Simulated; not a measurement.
Subject: the reaction energy. Reaction: C (fcc) + 1/2 H2 (gas) → HC (rock salt). The sign is products less reactants.

HC (rock salt, Fm-3m), 2 atoms in the cell; this is a structure built by hand that this text hasn't matched to a measured one, k-point mesh 16×16×16 on the run's own vectors.
```
CELL_PARAMETERS angstrom
      0.00000     1.73082     1.73082
      1.73082     0.00000     1.73082
      1.73082     1.73082     0.00000
ATOMIC_POSITIONS crystal
  C  0.00000 0.00000 0.00000
  H  0.50000 0.50000 0.50000
```

C (fcc, Fm-3m), 1 atom in the cell; this is a structure built by hand that this text hasn't matched to a measured one, k-point mesh 16×16×16 on the run's own vectors.
```yaml
crystal:
  lattice:
    - [0.00000, 1.61785, 1.61785]
    - [1.61785, 0.00000, 1.61785]
    - [1.61785, 1.61785, 0.00000]
  atoms:
    - { symbol: C, position: [0.00000, 0.00000, 0.00000] }
```

An isolated H2 molecule (singlet) in a box of 11 × 11 × 13 Å.

Plane-wave PAW calculations with the program, its default PAW set, cutoff 420 eV, 500 eV for r2SCAN. The structures are at rest with PBE+D3(BJ); other levels are single points on them. Neutral cells; Fermi-Dirac smearing of at most 0.05 eV in the solids, energies taken to zero width. The lattices are those relaxed with PBE+D3(BJ), so at other levels the solids can be strained, which adds to the spread. A dispersion term (D3(BJ), or D4 for r2SCAN) was computed beside these levels and is taken off wherever the name lacks it. Static lattices, no vibrational contributions. No starting moments were set on the solids. Fcc carbon is a hypothetical phase, far less stable than graphite or diamond, so the reaction energy is not a formation energy from the stable elements.

Problem. What value does r2SCAN+D4 give?

Solution. 0.99 eV, for C (fcc) + 1/2 H2 (gas) → HC (rock salt).

Problem. How does the value move with the functional?

Solution. 
| Functional | value (eV) | less r2SCAN+D4 |
|---|---|---|
| PBE | 0.97 | -0.02 |

The levels shown span only 0.02 eV, too little to tell them apart.
